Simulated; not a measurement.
Lattice constant a of rock-salt alkali halides: LDA against PBE

unnamed code (plane waves, PAW); cells keep the symmetry of their structure type. The program is a plane-wave DFT code; potentials: the later of its two PAW sets. Static lattice, each level relaxed to under 0.1 GPa.

Here x stands for PBE a and y for LDA less PBE.

```
solid  PBE a (Å)  LDA less PBE (Å)
-----  ---------  ----------------
LiCl       5.150            -0.186
KF         5.421            -0.258
LiBr       5.511            -0.201
NaCl       5.696            -0.231
KCl        6.382            -0.305
NaI        6.528                 ?
RbCl       6.699            -0.321
RbBr       7.018            -0.350
```

Using a straight line, estimate the missing y at x = 6.528 from the other rows, showing the fit.

With u = x - 6.0, the rows have u = -0.8500, -0.5790, -0.4890, -0.3040, 0.3820, 0.6990, 1.0180. Means: u -0.017571, y -0.2646. About the means, the sum of products is -0.25374 and the sum of squares of u is 3.0580; the slope is their ratio. Least squares gives y = -0.2660 - 0.08298·u. Residuals (row less fit): 0.0095, -0.0400, 0.0244, 0.0098, -0.0073, 0.0030, 0.0005; standard error 0.0221 (degrees of freedom: 5). The slope is -0.0830 with a standard error of 0.013. At the withheld row, u = 0.5280, so y = -0.2660 - 0.08298 × 0.5280 = -0.3098 Å. The calculation gives -0.269 Å, 0.0408 Å above the prediction (24.9 % of the range of y in the table). The row lies between fitted rows. From the scatter of the fitted rows alone, a prediction at this place has a standard error of 0.0246 Å, so the miss is 1.7 times that.

The rows are a random draw from the solids of this series computed here; series whose standard error about the line passes 12 to 30 % of the range of y, or with no trend, aren't shown in this form.
